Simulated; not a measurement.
A stack in vacuum: TiSe2 (1×1) on HfS2 (1×1), started at antiparallel, shifted by (1/3,2/3) (HfS2 octahedral (1T); TiSe2 octahedral (1T); facing atoms over hollows or bridges; layers strained to one cell).

The numbers are results of PBE+D3(BJ) (plane waves to 420 eV, PAW), not measurements. Spin–orbit coupling is left out; the runs are not spin-polarised. Its k-point mesh 15×15×1, Fermi–Dirac width 0.05 eV. A dipole correction is on.

Problem. Predict its spacing, binding and band alignment.

Solution. 
```
Quantity                                                                                                                    Value
---------------------------------------------------------------------------------------------------------------  ----------------
gap between facing atomic planes                                                                                           2.96 Å
step of the vacuum level across the stack (top less bottom)                                                              -0.01 eV
in-plane strain of TiSe2 against the same sheet relaxed alone                                                              +3.9 %
interaction energy of the frozen layers                                                                              -24.3 meV/Å²
interaction energy without the D3 term at this geometry                                                               +4.2 meV/Å²
work functions of the lower and upper faces                                                                      5.45 and 5.43 eV
electron and hole barriers of HfS2, by shifting the isolated sheet's edges rigidly with the potential inside it  0.32 and 0.90 eV
work function of frozen TiSe2, alone                                                                                      5.40 eV
electron barrier by the Schottky–Mott rule, from the layers frozen as in the stack                                        0.27 eV
```
